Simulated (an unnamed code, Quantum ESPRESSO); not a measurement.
A Quantum ESPRESSO input for a self-consistent single point of Ba4As2O (I4/mmm, 7 atoms in the cell) (DFT, LDA (PZ), plane waves, GBRV 1.5 ultrasoft (LDA) pseudopotentials):

```fortran
&CONTROL
    calculation = 'scf',
    prefix = 'ba4as2o',
    outdir = './out',
    pseudo_dir = './',
    verbosity = 'high',
    tprnfor = .true.,
    tstress = .true.,
/
&SYSTEM
    ibrav = 7,
    A = 4.98339000,
    C = 16.67254400,
    nat = 7,
    ntyp = 3,
    ecutwfc = 40,
    ecutrho = 200,
    occupations = 'fixed',
    nbnd = 36,
/
&ELECTRONS
    conv_thr = 1.0d-10,
    mixing_beta = 0.5,
/
ATOMIC_SPECIES
Ba   137.3270  ba_lda_v1.uspp.F.UPF
As    74.9216  as_lda_v1.uspp.F.UPF
O     15.9990  o_lda_v1.2.uspp.F.UPF
ATOMIC_POSITIONS {angstrom}
Ba    0.00000000    0.00000000   11.26046949
Ba    0.00000000    0.00000000    5.41207451
Ba   -2.49169500    0.00000000    0.00000000
Ba    0.00000000    2.49169500    0.00000000
As    0.00000000    0.00000000   14.41141358
As    0.00000000    0.00000000    2.26113042
O     0.00000000    0.00000000    8.33627200
K_POINTS {automatic}
4 4 4  0 0 0
```

Q: Give the unnamed-code input for the same structure, mesh, smearing and functional.

A: One input that does it (others would too):

Unnamed-code input:
```yaml
# Ba4As2O
crystal:
  lattice:
    - [-2.491695, 2.491695, 8.336272]
    - [2.491695, -2.491695, 8.336272]
    - [2.491695, 2.491695, -8.336272]
  atoms:
    - { symbol: Ba, position: [0.675390, 0.675390, 0.000000] }
    - { symbol: Ba, position: [0.324610, 0.324610, 0.000000] }
    - { symbol: Ba, position: [0.500000, 0.000000, 0.500000] }
    - { symbol: Ba, position: [0.000000, 0.500000, 0.500000] }
    - { symbol: As, position: [0.864380, 0.864380, 0.000000] }
    - { symbol: As, position: [0.135620, 0.135620, 0.000000] }
    - { symbol: O, position: [0.500000, 0.500000, 0.000000] }
basis:
  ecutwfc: 420.0
kpoints:
  mp_grid:
    grid: [4, 4, 4]
hamiltonian:
  xc: lda
  pseudopotentials:
    paw: { folder: ./paw }
    kind: paw
scf:
  occupations:
    method: fixed
output:
  forces: true
  eigenvalues: true
  stress: true
```

Basis settings and potentials, where a program has them, do not carry over. This input uses DFT, LDA (PW92), plane waves, PAW files made with PBE. LDA parametrisations can differ slightly between programs.

The starting cell comes from a database of computed structures (which also holds hypothetical and non-ambient phases and stackings), without a prior relaxation at this level. Its lattice was rescaled by a random factor within 2.5 % of one. For this run, on top of that: lattice scaled by 0.98.
